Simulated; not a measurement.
Terminations of the (111)B surface of zinc-blende InSb (Sb plane on top), measured from the surface '2x2 with 3 H on 4 top atoms'. Atoms come from or go to: H: ½ H2(g), I: ½ I2(g), In: tetragonal indium, Mg: hcp Mg, N: ½ N2(g), O: ½ O2(g), Sb: rhombohedral Sb, Si: silicon. ΔE is the energy of forming the row's surface from that one (negative: more stable at these reservoirs); the vacuum level's shift is aligned on the shared bottom. No zero-point or thermal terms. These are constructed structures in small cells; real faces may alloy, dewet or reconstruct in larger ones, and not all known structures of the face are among them. Slabs of about 16 Å with all that they carry, Fermi-Dirac smearing of 0.025 eV. Bottom of the slabs: H caps. Relaxed from the named starts with such symmetry as they have, on meshes of like density; energies extrapolated to zero smearing; no spin-orbit coupling, no U. Spin-polarised runs, if any, are marked in brackets, and their order is one that fits the cell; the others ran without spin. Where a second, spin-polarised start was run, the lower counts. A dash marks a value that is undefined for that row (no clear gap, or no work function of a gapped slab) or was not read reliably on its mesh.

These are PBE (plane waves to 420 eV, PAW) values and carry that method's errors.

```csv
surface,atoms added per 1x1,ΔE per 1x1 (eV),slab gap (eV),shift of the vacuum level (eV),work function (eV)
"relaxed from an In trimer, 2x2 (the trimer broke up into three separate In adatoms, each above a second-layer In)","-0.75 H, +0.75 In",0.07,0.43,-0.62,–
"OH on every top atom [spin start, no net moment]","+0.25 H, +1 O",-2.02,–,-0.15,–
"I on every top atom [spin start, no net moment]","-0.75 H, +1 I",-0.62,–,0.23,–
"H on every top atom [spin start, no net moment]",+0.25 H,0.18,–,-0.86,–
"2x2 Mg adatom at T4 [spin start, no net moment]","-0.75 H, +0.25 Mg",(withheld),–,-0.19,4.47
2x2 with 1 H on 4 top atoms,-0.5 H,0.26,–,0.61,5.27
2x2 Sb adatom at T4,"-0.75 H, +0.25 Sb",0.15,–,-0.06,–
"2x2 Si adatom at T4 [spin, 0.8 μB a cell]","-0.75 H, +0.25 Si",0.41,–,0.12,4.54
2x2 Sb vacancy,"-0.75 H, -0.25 Sb",(withheld),–,0.45,–
2x2 with 3 NH2 on 4 top atoms,"+0.75 H, +0.75 N",-0.34,–,-0.19,–
"Sb trimer, 2x2","-0.75 H, +0.75 Sb",-0.09,–,0.00,–
"relaxed from the ideal Sb-terminated 1x1 (like top atoms buckled by 1.1 Å) [spin start, no net moment]",-0.75 H,0.36,–,0.56,5.20
```

### Question
Fill in the missing entries.

### Answer

- 2x2 Mg adatom at T4 [spin start, no net moment], ΔE per 1x1 (eV): 0.11
- 2x2 Sb vacancy, ΔE per 1x1 (eV): 0.24
